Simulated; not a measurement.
For TeO2 (P2₁2₁2₁, No. 19), PBEsol (plane waves, PAW) gives:

| Quantity | Result |
|---|---|
| cohesive energy | 4.25 eV/atom |
| band gap | 2.91 eV |

Q: What does PBE0 (plane waves, PAW) give for the same quantities?

A: 
- cohesive energy: 3.48 eV/atom (shrinks by 0.77 eV/atom)
- band gap: 4.98 eV (goes up by 2.07 eV)

Changes are worked out from the printed values.

Unless a cell is named, each level is at its own relaxed cell (PBEsol 15.14, PBE0 16.37 Å³/atom).

Levels without +SOC leave out spin–orbit coupling, which shifts energies and cells of such heavy elements.

Levels without +SOC have no spin–orbit coupling; where heavier elements are present it shifts gaps, mostly down, and can invert bands. Density-functional gaps are differences of (generalised) Kohn–Sham levels.

The program's density-functional and Hartree–Fock values are scalar-relativistic unless marked +SOC, with PAW data made under PBE.
